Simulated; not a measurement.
A geometry from early in the relaxation of a constructed model of the (111) surface of fcc Au, a pseudomorphic layer of Ru in the host's stacking (bottom of the slab: a bare face, its two planes held).

```
CELL_PARAMETERS angstrom
      2.93959     0.00000     0.00000
     -1.46980     2.54576     0.00000
      0.00000     0.00000    30.50000
ATOMIC_POSITIONS crystal
  Au 0.33333 0.66666 0.26391
  Au 0.66667 0.33333 0.34260
  Au 0.00000 0.00000 0.42130
  Au 0.33333 0.66666 0.49999
  Au 0.66667 0.33333 0.57869
  Au 0.00000 0.00000 0.65738
  Ru 0.33333 0.66666 0.73609
```

Slab: 7 atoms, 14.4 Å thick at the start; k 15x15x1, smearing 0.1 eV, dipole-corrected; one frame; held to the start's symmetry, so lower structures may exist; no spin, no spin-orbit, no U.

Task: Which of the free atoms feel forces over three tenths of the largest in PBE, and what are they? Held atoms (counted from 1): 1, 2.

Result: 

```
atom  Fx (eV/Å)    Fy     Fz
----  ---------  ----  -----
Ru7        0.00  0.00  -0.85
Au6        0.00  0.00   0.83
```
